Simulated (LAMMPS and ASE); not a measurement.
Interatomic potentials scored against PBE on 5 thermal frames of Ru (hcp), 48 atoms, from DFT MD at 300 K and 4 GPa (started from the crystal; by its diffusion the run was solid).

Reference: DFT, PBE, plane waves, the unnamed code's default PAW set, run with the unnamed code at one k-point, whose own sampling error enters the misses (most for metals); rms force 0.64 eV/Å, static pressure 3.5 GPa, which carries the basis error of a finite cutoff. Potentials ran in LAMMPS and ASE. The MPtrj networks were trained on PBE and PBE+U, and their training set holds relaxations of crystals, many of these compositions among them. Potentials trained on another functional, or fitted to measurement, also carry the gap between that and the reference.

- fitted Lennard-Jones: Lennard-Jones 12-6 pair potential, with sigma and epsilon fitted to these very forces
- CHGNet r2SCAN: CHGNet transfer-learned on r2SCAN data
- CHGNet 0.3.0: CHGNet 0.3.0, trained on MPtrj (PBE and PBE+U)
- SevenNet-l3i5: SevenNet-l3i5, trained on MPtrj
- SevenNet-0: SevenNet-0, trained on MPtrj

```json
[
 {"potential": "fitted Lennard-Jones", "force RMSE (eV/Å)": "0.22", "RMSE over rms force": "0.34", "force correlation": "0.94", "relative energy RMSE (meV/atom)": "1.9", "static pressure miss (GPa)": "-33.1"},
 {"potential": "SevenNet-l3i5", "force RMSE (eV/Å)": "0.29", "RMSE over rms force": "0.45", "force correlation": "0.93", "relative energy RMSE (meV/atom)": "1.8", "static pressure miss (GPa)": "+4.6"},
 {"potential": "CHGNet 0.3.0", "force RMSE (eV/Å)": "0.39", "RMSE over rms force": "0.61", "force correlation": "0.93", "relative energy RMSE (meV/atom)": "1.9", "static pressure miss (GPa)": "+3.4"},
 {"potential": "SevenNet-0", "force RMSE (eV/Å)": "0.45", "RMSE over rms force": "0.70", "force correlation": "0.77", "relative energy RMSE (meV/atom)": "2.1", "static pressure miss (GPa)": "+3.8"},
 {"potential": "CHGNet r2SCAN", "force RMSE (eV/Å)": "0.46", "RMSE over rms force": "0.71", "force correlation": "0.93", "relative energy RMSE (meV/atom)": "2.1", "static pressure miss (GPa)": "-5.2"}
]
```
